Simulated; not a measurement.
# Amorphous C64

The cell was made by melting and quenching with the CHGNet potential and then relaxed with DFT. The hot cell started wider than the set density and was brought back towards it in steps. It is the lowest in DFT energy of 2 quenches. It is a model cell: composition and starting density were chosen by hand, and all elements were melted together. The geometry includes D3(BJ) dispersion.

Calculation: PBE-D3(BJ), scalar-relativistic without spin-orbit coupling (plane waves to 420 eV, PAW). Geometry, pressure, stress and energy are those of the PBE run. Its sampling: a 2×2×2 Γ-centred mesh; Fermi-Dirac width 0.05 eV; no spin polarisation. The levels at the Fermi energy are partly filled. A closed spacing in one fast-quenched cell at PBE doesn't show the material to be a metal.

```json
{
  "number_of_atoms_in_the_cell": "64",
  "Density (volume relaxed, with D3(BJ))": "2.26 g/cm³",
  "volume_per_atom": "8.81 Å^3",
  "Pressure on a 2×2×2 Γ-centred mesh": "-0.02 GPa",
  "Largest force and stress component on that mesh (the relaxation ran on one k-point at (1/4, 1/4, 1/4))": "0.48 eV/Å and 7.1 GPa",
  "Energy relative to graphite (lowest mix at this level among the phases computed, not always the ambient ones)": "0.533 eV/atom",
  "Gap on a 2×2×2 Γ-centred mesh (PBE)": "within the smearing (under twice its width)"
}
```

Bonds are counted up to C-C 1.74 Å.

```json
{
  "Mean coordination of C": "3.09 (58 with 3, 6 with 4)",
  "Mean C-C bond": "1.454 Å (spread 0.051 Å, 99 counted)",
  "Bond angle at C": "mean 117.8°, spread 11.8°"
}
```

Its density started from a set value of 2.36 g/cm³. Cooling (nominally 410 K/ps over its main leg) ran many orders faster than in experiment, which tends to leave more defects and strain. One small periodic cell is one sample of the glass; other quenches scatter about these values. The volume was free in the relaxation, at fixed shape. Stress components on the final sampling reach 7.1 GPa. On a 2×2×2 Γ-centred mesh force components of up to 0.48 eV/Å stay, since the relaxation ran on one k-point at (1/4, 1/4, 1/4).
